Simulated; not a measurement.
# Evanescent states of ZrSiO$_{4}$ (I4_1/amd, 12 atoms a cell, 10.9 Å³ an atom) along the normal of (100)

Method: r2SCAN (plane waves, PAW).

The gap is the functional's own, uncorrected, and κ follows it; spin-orbit coupling is left out. Mid-gap values are interpolated between the computed energies.

Energies count from the valence-band top; κ is the least over a 6×6 mesh across the current.

| E (eV) | κ (1/Å) | where |
|---|---|---|
| 0.12 | 0.214 | off Γ |
| 0.36 | 0.279 | Γ |
| 0.60 | 0.307 | Γ |
| 0.84 | 0.331 | Γ |
| 1.08 | 0.350 | Γ |
| 1.32 | 0.367 | Γ |
| 1.56 | 0.382 | Γ |
| 1.80 | 0.394 | Γ |
| 2.04 | 0.405 | Γ |
| 2.28 | 0.413 | Γ |
| 2.52 | 0.420 | Γ |
| 2.76 | 0.425 | Γ |
| 3.00 | 0.429 | Γ |
| 3.24 | 0.429 | off Γ |
| 3.48 | 0.426 | off Γ |
| 3.72 | 0.421 | off Γ |
| 3.96 | 0.415 | off Γ |
| 4.20 | 0.407 | Γ |
| 4.44 | 0.398 | Γ |
| 4.68 | 0.360 | off Γ |
| 4.92 | 0.291 | off Γ |
| 5.16 | 0.162 | off Γ |

Task: How thick must the barrier be to attenuate the transmission by 10^4 when the electrodes' Fermi level lies at 4.92 eV, and what attenuation does that film give at 3.48 eV?

Result: d = 4 ln 10 / (2 × 0.291) = 15.8 Å. At 3.48 eV it gives 4 × 0.426/0.291 = 5.9 decades.
